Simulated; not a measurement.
Consider a (110) superlattice of 7 layers of GaN and 7 of BeS (both in the zinc blende type), in-plane lattice that of BeS; the cell holds Ga7N7Be7S7 (GaN held in this type, which need not be the stable form). Offsets are the edge of BeS less that of GaN.

Methods: PBE (plane waves to 420 eV, PAW); HSE06 (plane waves to 420 eV, PAW). Geometries and values that name no level are of the first. Scalar-relativistic, without spin–orbit coupling; PBE gaps are too small against experiment. Its k-point mesh 7×5×1, Fermi–Dirac width 0.01 eV. HSE06 ran on meshes of its own (6×4×7, 6×4×6); its edges and gaps are taken over the mesh and over extra points off it, mostly where PBE has its edges.

Task: Predict its period, gap and band alignment.

Result: 
| Quantity | Result |
|---|---|
| period | 22.96 Å |
| in-plane lattice vector | 3.448 Å |
| strain of bulk GaN held on this lattice, in plane and along the normal | +7.20 %, then -2.67 % |
| PBE gap of the superlattice over the mesh and listed points off it | 1.18 eV |
| valence offset, BeS less GaN (PBE) | -0.04 eV |
| conduction offset, BeS less GaN (PBE) | +2.76 eV |
| valence offset, BeS less GaN (HSE06 edges on the PBE line-up) | +0.08 eV |
| conduction offset, BeS less GaN (HSE06 edges on the PBE line-up) | +2.74 eV |
| alignment (HSE06 edges on the PBE line-up) | type II (staggered), but only just: the valence edges nearly coincide, and PBE's own edges give type I (straddling), so the type isn't settled |
